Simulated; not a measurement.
We consider rock-salt KH, described by G0W0@PBEsol (plane waves, hard PAW, contour deformation).

The cell has the measured lattice parameters. Conventional cell: a = 5.7000 Å, b = 5.7000 Å, c = 5.7000 Å, α = 90.00°, β = 90.00°, γ = 90.00°.

The quasiparticle gap at Γ at a fixed k mesh 2×2×2:

```
response cutoff          value (eV)
-----------------------  ----------
100 eV, 193 empty bands      12.055
150 eV, 355 empty bands      12.024
200 eV, 546 empty bands      12.015
```

Question: Taking the value to converge with the response cutoff E as E^(−3/2), extrapolate from the last two rows.

Answer: With y = y∞ + c/w and weights w = 1837 and 2828 for the last two rows, y∞ = (w2 y2 − w1 y1)/(w2 − w1) = (2828 × 12.015 − 1837 × 12.024)/991 = 11.998 eV, which lies 0.017 beyond the last row. Successive pairs of rows give 11.987, 11.998. The limit also hangs on the law assumed, so its last digits aren't firm.

The other settings are not extrapolated, so this is the limit in one setting alone.

At the last cutoff the smallest gap on this mesh is 5.09 eV, with an edge away from Γ.
